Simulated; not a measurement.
Ti4AlN3 (P6₃/mmc, No. 194) was calculated with r²SCAN (PAW).

Run with plane-wave cutoff 560 eV, 24×24×4 k mesh (along the axes of the cell as run), Fermi–Dirac smearing 0.05 eV, no spin polarisation, scalar-relativistic PAW data made under PBE.

The cell is scaled about its equilibrium volume:

Shape and atoms are relaxed at each volume.

```tsv
V (Å³/atom)	P (GPa)	c (Å)	a (Å)
10.800	9.44	23.066	2.941
11.025	4.47	23.236	2.961
11.250	0.01	23.407	2.980
11.475	-4.01	23.577	2.999
11.700	-7.60	23.747	3.017
```

Note: the run has no spin polarisation, so it can have missed a magnetic state.
